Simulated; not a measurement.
Defect migration in BeTe (F-43m): Be vacancy, charge state -2. Level of theory: PBE, PAW (plane waves to 420 eV).

Settings: 64 host sites, the relaxed PBE lattice, the Γ point alone, smearing 0.01 eV, spin-restricted, no image-charge correction. Static, classical nuclei. Spin-orbit coupling is left out. The charge state is imposed; whether it is stable for some Fermi level was not computed. Forms of the defect that were not tried may lie lower.

Barriers: single points on a 2×2×2 k-point mesh shifted by half a step at the bands' geometries.

Relaxed starting cell (atoms counted from 1):

```xyz
63
Lattice="11.3258 0.0000 0.0000 0.0000 11.3258 0.0000 0.0000 0.0000 11.3258" Properties=species:S:1:pos:R:3 pbc="T T T"
Be     0.0003     0.0001     5.6676
Be     0.0005     5.6631     0.0051
Be    -0.0008     5.6635     5.6689
Be     5.6646     0.0003     0.0047
Be     5.6617     0.0012     5.6679
Be     5.6630     5.6631     0.0062
Be     5.6629     5.6629     5.6679
Te     1.4027     1.4057     1.4098
Te     1.4095     1.4099     7.0972
Te     1.4105     7.0924     1.4149
Te     1.4140     7.0711     7.0762
Te     7.0924     1.4110     1.4149
Te     7.0697     1.4150     7.0758
Te     7.0703     7.0711     1.4203
Te     7.0811     7.0813     7.0864
Be     0.0600     2.8065     2.8137
Be    -0.0611     2.8063     8.5258
Be    -0.0615     8.5192     2.8113
Be     0.0602     8.5211     8.5242
Be     5.6675     2.8216     2.8267
Be     5.6576     2.8218     8.5099
Be     5.6574     8.5041     2.8269
Be     5.6673     8.5041     8.5088
Te     1.4139     4.2561     4.2616
Te     1.4104     4.2333     9.9211
Te     1.4101     9.9158     4.2385
Te     1.4026     9.9217     9.9283
Te     7.0811     4.2444     4.2495
Te     7.0704     4.2556     9.9169
Te     7.0694     9.9116     4.2609
Te     7.0924     9.9151     9.9206
Be     2.8047     0.0614     2.8098
Be     2.8045    -0.0616     8.5256
Be     2.8210     5.6675     2.8270
Be     2.8212     5.6582     8.5095
Be     8.5194    -0.0608     2.8113
Be     8.5193     0.0603     8.5238
Be     8.5041     5.6581     2.8267
Be     8.5038     5.6676     8.5095
Te     4.2543     1.4151     4.2599
Te     4.2340     1.4086     9.9207
Te     4.2442     7.0812     4.2495
Te     4.2551     7.0707     9.9165
Te     9.9150     1.4100     4.2397
Te     9.9208     1.4035     9.9263
Te     9.9105     7.0705     4.2606
Te     9.9159     7.0920     9.9207
Be     2.8074     2.8053     0.0653
Be     2.8215     2.8220     5.6730
Be     2.8075     8.5209    -0.0552
Be     2.8210     8.5036     5.6632
Be     8.5212     2.8070    -0.0557
Be     8.5037     2.8218     5.6633
Be     8.5200     8.5198     0.0665
Be     8.5034     8.5042     5.6729
Te     4.2550     4.2550     1.4200
Te     4.2444     4.2446     7.0867
Te     4.2346     9.9173     1.4153
Te     4.2543     9.9111     7.0757
Te     9.9164     4.2345     1.4158
Te     9.9105     4.2554     7.0761
Te     9.9216     9.9222     1.4095
Te     9.9156     9.9161     7.0962
```
Cell charge -2.

End state 1 differs by these moves (Å; atoms that move under 0.08 Å are left out):

| atom | element | Δx | Δy | Δz |
|---|---|---|---|---|
| 18 | Be | 0.00 | 2.78 | -2.77 |
| 32 | Be | 0.00 | -0.09 | 0.09 |
| 37 | Be | -0.02 | -0.08 | -0.02 |
| 38 | Be | 0.02 | 0.03 | 0.08 |
| 50 | Be | 0.00 | -0.09 | 0.09 |
| 52 | Be | -0.02 | 0.02 | 0.08 |
| 55 | Be | 0.01 | -0.07 | -0.03 |

Predict the forward and backward barriers to end state 1 from PBE, PAW.

forward 1.57 eV, backward 1.57 eV; at the saddle point atom 18 has neighbours Te at 2.32, 2 Te at 2.80, 2 Te at 2.81 Å. The saddle point's order was not checked, and it lies on a symmetry element of the cell, where a band can be held.
